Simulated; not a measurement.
Consider this model of amorphous In$_{15}$Ga$_{15}$Zn$_{15}$O$_{60}$.

```
CELL_PARAMETERS angstrom
     11.21740    -0.16280     0.16090
     -0.16280    11.50060     0.02138
      0.16090     0.02138    11.05271
ATOMIC_POSITIONS crystal
  In 0.36524 0.87715 0.29938
  In 0.29030 0.59524 0.37044
  In 0.48506 0.11434 0.14745
  In 0.69091 0.00506 0.32671
  In 0.01427 0.64180 0.53630
  In 0.97636 0.18767 0.87231
  In 0.18371 0.48586 0.99791
  In 0.22914 0.68541 0.78330
  In 0.89959 0.36308 0.64480
  In 0.93541 0.88948 0.85787
  In 0.64695 0.67533 0.84065
  In 0.43372 0.66358 0.10336
  In 0.63739 0.21606 0.55733
  In 0.22249 0.98285 0.81081
  In 0.71648 0.35646 0.93579
  Ga 0.45964 0.84474 0.66705
  Ga 0.72111 0.96073 0.69820
  Ga 0.94057 0.02225 0.14123
  Ga 0.71951 0.49841 0.47262
  Ga 0.98153 0.60012 0.12078
  Ga 0.47264 0.57586 0.61237
  Ga 0.27079 0.22698 0.98180
  Ga 0.90330 0.93780 0.51605
  Ga 0.17437 0.10769 0.24679
  Ga 0.50563 0.13693 0.83555
  Ga 0.35434 0.32970 0.54037
  Ga 0.90061 0.58888 0.84143
  Ga 0.91288 0.17548 0.38832
  Ga 0.12388 0.14949 0.57479
  Ga 0.43819 0.41045 0.14014
  Zn 0.59125 0.71346 0.38200
  Zn 0.09343 0.36925 0.39069
  Zn 0.44167 0.40980 0.83239
  Zn 0.18430 0.35424 0.75146
  Zn 0.70712 0.51494 0.17081
  Zn 0.83753 0.72201 0.33603
  Zn 0.68026 0.28596 0.25088
  Zn 0.72607 0.04585 0.00105
  Zn 0.74061 0.78501 0.09799
  Zn 0.96160 0.31287 0.13187
  Zn 0.22501 0.86267 0.54201
  Zn 0.19192 0.78459 0.04384
  Zn 0.08412 0.83888 0.29169
  Zn 0.39311 0.07141 0.46637
  Zn 0.46575 0.88487 0.96314
  O  0.21083 0.26537 0.48318
  O  0.71315 0.38197 0.59475
  O  0.58610 0.76144 0.00533
  O  0.32429 0.51317 0.20050
  O  0.66654 0.44681 0.32788
  O  0.13352 0.82109 0.88123
  O  0.40822 0.90989 0.52521
  O  0.96240 0.81328 0.42394
  O  0.87940 0.88878 0.67349
  O  0.05638 0.22311 0.27836
  O  0.67743 0.10546 0.15769
  O  0.35212 0.32597 0.70712
  O  0.08028 0.72136 0.16623
  O  0.46624 0.22112 0.49092
  O  0.37692 0.88133 0.81182
  O  0.84614 0.29517 0.81558
  O  0.52089 0.55052 0.76928
  O  0.85571 0.59309 0.44703
  O  0.95025 0.53553 0.68878
  O  0.25783 0.02817 0.36070
  O  0.61156 0.62011 0.52143
  O  0.85148 0.91403 0.05216
  O  0.55645 0.28600 0.87985
  O  0.87967 0.03180 0.30033
  O  0.05641 0.03274 0.87371
  O  0.35458 0.84648 0.10701
  O  0.93611 0.32277 0.46324
  O  0.55434 0.52104 0.08437
  O  0.82647 0.64495 0.16644
  O  0.92366 0.16299 0.05850
  O  0.37597 0.70129 0.64501
  O  0.78291 0.36434 0.11156
  O  0.09399 0.97732 0.17875
  O  0.29331 0.15325 0.12908
  O  0.20887 0.02308 0.62497
  O  0.05783 0.25141 0.69337
  O  0.05328 0.45577 0.15335
  O  0.12666 0.52911 0.43345
  O  0.13028 0.29512 0.93753
  O  0.61296 0.82897 0.72499
  O  0.44424 0.70546 0.29984
  O  0.59153 0.09072 0.69518
  O  0.28990 0.64806 0.97981
  O  0.34992 0.37569 0.99619
  O  0.73809 0.97951 0.51920
  O  0.74852 0.52481 0.87855
  O  0.12704 0.74826 0.63555
  O  0.83155 0.73428 0.86660
  O  0.98793 0.08252 0.50648
  O  0.73344 0.18986 0.39224
  O  0.01476 0.57949 0.95552
  O  0.50910 0.28507 0.20168
  O  0.22294 0.77748 0.38188
  O  0.38799 0.48639 0.49901
  O  0.69903 0.81518 0.28711
  O  0.33610 0.12920 0.86459
  O  0.79051 0.02608 0.84072
  O  0.53775 0.04185 0.97143
  O  0.49944 0.00935 0.30657
  O  0.21109 0.50743 0.80500
```

Methods: PBE, scalar-relativistic without spin-orbit coupling; r2SCAN, scalar-relativistic without spin-orbit coupling; HSE06, scalar-relativistic without spin-orbit coupling. Neutral PBE cell, which sets pressure and energy at the geometry relaxed on the zone centre: sampling: a 2×2×2 Γ-centred mesh; Fermi-Dirac width 0.02 eV; no spin polarisation. Exact exchange is cut at the faces of this 11 Å cell, which leaves hybrid gaps a finite-size error.

Preparation: random packing, a CHGNet melt and quench, and a DFT relaxation. O atoms were pushed apart during the dynamics, to hinder bonds among them. The hot cell started wider than the set density and was brought back towards it in steps. It is the lowest in DFT energy of 4 quenches. It is a model cell: composition and starting density were chosen by hand, and all elements were melted together. No dispersion term was used. The quench was far faster than any real one, so the model tends to hold more defects than a real film. One small periodic cell is one sample of the glass; other quenches scatter about these values. The volume was held where the preparation left it and the shape relaxed.

**Question.** Give the pressure, the energy against reference phases and the spacing of the highest filled and lowest empty levels.

**Answer.** 
The pressure on a 2×2×2 Γ-centred mesh is -0.16 GPa and the largest force and stress component on that mesh (the relaxation ran on the zone centre alone) is 0.04 eV/Å and 0.2 GPa. The energy relative to spinel ZnGa2O4 + bixbyite In2O3 + wurtzite ZnO (lowest mix at this level among the phases computed, not always the ambient ones) is 0.151 eV/atom and the level gap on a 2×2×2 Γ-centred mesh (PBE) is 0.76 eV. The level gap at the zone centre (PBE) is 0.76 eV. The level gap at the zone centre (r2SCAN) is 1.19 eV and the level gap at the zone centre (HSE06) is 2.31 eV. The distance between the nearest levels spread over more than a fifth of the atoms or a third of the atoms of their main element (six at least) (PBE, zone centre) comes out as 0.99 eV.

**Question.** At PBE and the zone centre, how localised are the states just below and above the Fermi level (participation number: the atoms over which a state spreads)?

**Answer.** The highest filled state is spread over 18.9 atoms' worth, largest on O105, with weights by element (charge in smoothed Voronoi cells) O 0.84, Zn 0.13, Ga 0.02. The lowest empty state is spread over 95.9 atoms' worth, largest on In13, with weights by element (charge in smoothed Voronoi cells) O 0.50, In 0.22, Zn 0.15.

At PBE the levels at the filled edge of the gap are localised (band-tail or defect states).

Neighbours within In-In 3.12 Å, In-Ga 2.90 Å, In-Zn 2.90 Å, In-O 2.58 Å, Ga-Ga 2.68 Å, Ga-Zn 2.68 Å, Ga-O 2.26 Å, Zn-Zn 2.68 Å, Zn-O 2.44 Å, O-O 1.58 Å count as bonded. Two cations that share two anions don't count as bonded, nor two that share one unless they lie closer than In-In 3.04 Å, In-Ga 2.82 Å, In-Zn 2.82 Å, Ga-Ga 2.61 Å, Ga-Zn 2.61 Å, Zn-Zn 2.61 Å.

Added carriers, by PBE, scalar-relativistic without spin-orbit coupling on the zone centre alone. Charged cells keep the cell fixed and stand in a uniform background, with no image correction, at a width of 0.01 eV; where the count is odd the moment is locked at 1 μB, unless the neutral cell bore moments. Each starts from the undistorted neutral geometry alone. PBE's self-interaction favours spread-out carriers, so it can miss traps that a hybrid finds.

**Question.** What happens at PBE when the cell takes an extra electron and the atoms relax?

**Answer.** Relaxation lowers the charged cell by 0.00 eV. The largest moves are O47 0.01 Å, Zn40 0.01 Å, O87 0.01 Å, Zn31 0.01 Å. The level that holds the added charge spreads over 95.9 atoms' worth, most on In13 (weight 0.03): a carrier spread over the cell. No bond crosses its cut-off with a change of over 0.15 Å (metal-metal contacts aside). Made neutral again at that geometry, the cell lies +0.00 eV from the neutral start.

**Question.** What happens at PBE when the cell takes a hole and the atoms relax?

**Answer.** Relaxation lowers the charged cell by 0.08 eV. The largest moves are O105 0.19 Å, O57 0.13 Å, Zn33 0.09 Å, O59 0.08 Å. The level that was emptied spreads over 16.0 atoms' worth, most on O105 (weight 0.18): a partly localised carrier. No bond crosses its cut-off with a change of over 0.15 Å (metal-metal contacts aside). Made neutral again at that geometry, the cell lies +0.10 eV from the neutral start (a closed shell was imposed there, with levels 0.41 eV apart, so this is an upper bound).
